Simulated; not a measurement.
SnO2 (P4_2/mnm): electron mass 0.190 mₑ, hole mass 1.55 mₑ, dielectric constants ε∞ = 4.54 and ε₀ = 12.0, effective LO phonon energy 65 meV (band masses from PBEsol with spin-orbit coupling, rigid bands, cell and atoms relaxed with PBEsol; dielectric constants and zone-centre modes from LDA on its own relaxed cell).

Task: Estimate a shallow donor's binding energy, its radius and the Mott density in the hydrogenic model.

Result: E_d = 13.606 eV × m/ε₀² = 18.0 meV and a = 0.0529 nm × ε₀/m = 3.34 nm; n^(1/3) a = 0.26 gives 4.7e17 cm⁻³. The orbit spans many cells, so the model is sensible.

Task: Bracket the exciton binding energy.

Result: The reduced mass is 0.169 mₑ, which gives 16.0 meV with ε₀ and 112 meV with ε∞. The phonon energy lies between the two, so neither limit holds, and the model's value lies between them.

Isotropic masses (harmonic means over directions) and a parabolic band; the masses carry the functional's gap error.
